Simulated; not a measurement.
Consider the strain energy of SiO2, cell A over cell B. The value is E(A) − E(B), in meV per atom.

A: SiO2 (P4₁2₁2), 12 atoms in the cell, strained: lattice held at the given values, k-point mesh 6×6×4 on the run's own vectors.
```yaml
crystal:
  lattice:
    - [5.24228, 0.00000, 0.00000]
    - [0.00000, 5.24228, 0.00000]
    - [0.00000, 0.00000, 6.93393]
  atoms:
    - { symbol: Si, position: [0.71368, 0.71368, 0.50000] }
    - { symbol: Si, position: [0.78632, 0.21368, 0.75000] }
    - { symbol: Si, position: [0.28632, 0.28632, 0.00000] }
    - { symbol: Si, position: [0.21368, 0.78632, 0.25000] }
    - { symbol: O, position: [0.92398, 0.75651, 0.33086] }
    - { symbol: O, position: [0.74349, 0.42398, 0.58086] }
    - { symbol: O, position: [0.07602, 0.24349, 0.83086] }
    - { symbol: O, position: [0.25651, 0.57602, 0.08086] }
    - { symbol: O, position: [0.42398, 0.74349, 0.41914] }
    - { symbol: O, position: [0.24349, 0.07602, 0.16914] }
    - { symbol: O, position: [0.57602, 0.25651, 0.91914] }
    - { symbol: O, position: [0.75651, 0.92398, 0.66914] }
```

B: SiO2 (P4₁2₁2), 12 atoms in the cell, strained: lattice held at the given values, k-point mesh 6×6×4 on the run's own vectors.
```
CELL_PARAMETERS angstrom
      4.99265     0.00000     0.00000
      0.00000     4.99265     0.00000
      0.00000     0.00000     6.93393
ATOMIC_POSITIONS crystal
  Si 0.69606 0.69606 0.50000
  Si 0.80394 0.19606 0.75000
  Si 0.30394 0.30394 0.00000
  Si 0.19606 0.80394 0.25000
  O  0.88633 0.76287 0.31587
  O  0.73713 0.38633 0.56587
  O  0.11367 0.23713 0.81587
  O  0.26287 0.61367 0.06587
  O  0.38633 0.73713 0.43413
  O  0.23713 0.11367 0.18413
  O  0.61367 0.26287 0.93413
  O  0.76287 0.88633 0.68413
```

Computed with an electronic-structure code (plane waves, PAW), its PAW set soft_1, cutoff 420 eV, 500 eV for r2SCAN. The structures are at rest with PBE, within the held lattices; other levels are single points on them. HSE06 runs on coarser k-point meshes, mended by the PBE difference between the two meshes. Neutral cells; Fermi-Dirac smearing of at most 0.05 eV in the solids, energies taken to zero width. The lattices are those relaxed with PBE or held as stated, so at other levels the solids can be strained, which adds to the spread. A dispersion term (D3(BJ), or D4 for r2SCAN) was computed beside these levels and is taken off wherever the name lacks it. Static lattices, no vibrational contributions. Cells are local rest points, mostly with their start's symmetry.

Levels: PBE, LDA, PBEsol, r2SCAN, HSE06, HSE06+D3(BJ).

Problem. Do the levels agree on which is lower?

Solution. SiO2 (P4₁2₁2) (B): PBE (5), LDA (16), PBEsol (10), r2SCAN (14), HSE06 (7), HSE06+D3(BJ) (21) (values in meV/atom; within 2 meV/atom of zero counts as too close to call). The levels span 16 meV/atom, from PBE (5) to HSE06+D3(BJ) (21).

The program is a quantum-chemistry and plane-wave code.
